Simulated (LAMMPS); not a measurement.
MD of HfO2 (fluorite) with 30 % of Hf sites La at zero pressure over temperature, 730 atoms (180 Hf, 76 La, 474 O: vacant O sites balance the charge of La); each row names its start.

Model: classical MD, Buckingham potential of Lewis and Catlow, J. Phys. C 18, 1149 (1985), first set, used with rigid ions (no shells), PPPM sums, short-range terms cut at 10 Å, modified for these runs by an r^-4 repulsive force inside the short-range force's maximum; code LAMMPS.

```tsv
T (K), start	state	volume	enthalpy	first peak of g(r), Hf-O	coordination number of La by O
1200, crystal	crystal with O moved off the starting sites; no diffusion seen in 100 ps	13.154 ± 0.001 Å³/atom	-33.5365 ± 0.0001 eV/atom	2.12 Å, height 6.6	7.64 (counted to 3.38 Å)
1500, crystal	crystal in place, with slow hops of O within 100 ps	13.234 ± 0.003 Å³/atom	-33.4660 ± 0.0005 eV/atom	2.11 Å, height 6.2	7.60 (counted to 3.42 Å)
2000, crystal	crystal in place, with slow hops of O within 100 ps	13.388 ± 0.001 Å³/atom	-33.3269 ± 0.0009 eV/atom	2.09 Å, height 5.4	7.64 (counted to 3.42 Å)
2500, crystal	superionic: O diffuses in a host lattice that stays in place	13.559 ± 0.002 Å³/atom	-33.176 ± 0.002 eV/atom	2.08 Å, height 5.2	7.67 (counted to 3.42 Å)
```

Caution: the potential ionic pair potential lewis1985a is fitted to static crystal properties with a polarisable anion, which is rigid here.

Caution: the random arrangement on this lattice is imposed, and need not be a phase that exists in equilibrium.

Caution: a run this short can hold a crystal over, or a liquid under, the potential's own melting point, which these runs don't give.

States go by the mean squared displacement: a species diffuses where it passes 1.5 Å², still rises and gives D over 1e-6 cm²/s; a crystal has left its structure where atoms lie 0.35 Å off their sites on average or a cubic box changes its shape by 3 %, or the axial ratios of another lie 8 % off the starting cell's, which the potential's own relaxation can also do.

Errors shown are sampling errors alone. Each temperature has its own random arrangement of La, which adds a scatter between rows that these errors leave out; the small changes in the coordination number of La are no trend with temperature.
